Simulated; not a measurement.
Cr on the Mo site in bcc Mo (start: the Mo site; 54-site cell, 4×4×4 shifted sampling), host crystal and elements as references (Δμ(Mo) = 0.00 eV, Δμ(Cr) = 0.00 eV; Cr taken from its element, since no compound that bounds it was computed at this level; only phases computed here count, gases as isolated molecules at 0 K). Computed with PBE, PAW (plane waves to 420 eV). In charge state 0 (moment 0.0 μB) the formation energy is 0.34 eV. The crystal has 6.33 × 10^22 Mo sites per cm³.

Task: Estimate the equilibrium concentration at 900 K in the dilute limit, leaving out vibrational entropy and degeneracy.

Result: kT = 0.0776 eV; c = N exp(−E_f / kT) = 6.33 × 10^22 × exp(−4.4) ≈ 8 × 10^20 cm^-3. An error of 0.2 eV in E_f moves this by a factor of 13.
